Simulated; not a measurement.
The reference is KTaO3 in the cubic perovskite structure (space group Pm-3m, No. 221).

```yaml
crystal:
  lattice:
    - [4.02318, 0.00000, 0.00000]
    - [0.00000, 4.02318, 0.00000]
    - [0.00000, 0.00000, 4.02318]
  atoms:
    - { symbol: K, position: [0.00000, 0.00000, 0.00000] }
    - { symbol: Ta, position: [0.50000, 0.50000, 0.50000] }
    - { symbol: O, position: [0.00000, 0.50000, 0.50000] }
    - { symbol: O, position: [0.50000, 0.50000, 0.00000] }
    - { symbol: O, position: [0.50000, 0.00000, 0.50000] }
```

Cartesian axes are those of the cell as printed.

Method: PBE (PAW; 420 eV plane waves; scalar-relativistic without spin-orbit coupling), earlier PAW set.

Base values:

The pressure is 0.00 GPa.

It is then changed as follows: compressive biaxial strain of 1.77 % in the plane normal to [111], as in epitaxy on a mismatched substrate; the out-of-plane cell vector and the atoms relax.

Q: Estimate the effect on the pressure.

A: The pressure (mean of the normal stresses, compression positive) goes from zero to 4.28 GPa.

No phonon test of stability was made.
